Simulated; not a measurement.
**Nb₂O₅ (C2/m, No. 12, 7 atoms in the cell; start mp-1595)**

Level of theory: LDA (PAW).

Numerical settings: plane-wave cutoff 520 eV, 10×10×8 k mesh (along the axes of the cell as run), Fermi–Dirac smearing 0.01 eV, no spin polarisation, scalar-relativistic PAW data made under PBE.

Cell (relaxed at this level):

```xyz
7
Lattice="6.4017 -1.8974 0.0131 6.4017 1.8974 0.0131 -0.0498 0.0000 3.9082" Properties=species:S:1:pos:R:3 pbc="T T T"
Nb    10.8788     0.0000     3.7044
Nb     1.8749     0.0000     0.2300
O     10.8635     0.0000     1.9148
O      1.8901     0.0000     2.0196
O      0.0000     0.0000     0.0000
O      8.7712     0.0000     0.0329
O      3.9824     0.0000     3.9015
```

```
Quantity                              Result
---------------  ---------------------------
band gap         2.07 eV (on the SCF k mesh)
direct gap at Γ                      3.00 eV
bulk modulus                         184 GPa
```

Note: the relaxation could not lower the start's symmetry, so the cell can be a saddle point above a distorted one; the bulk modulus is −V dP/dV from two relaxed cells at ±2 % in volume.

Spin–orbit coupling is not included.

Static lattice: no zero-point or thermal effects.

The result took about 5 core-minutes (a rough figure).

A start named mp-… is a Materials Project structure, which need not be a measured phase.
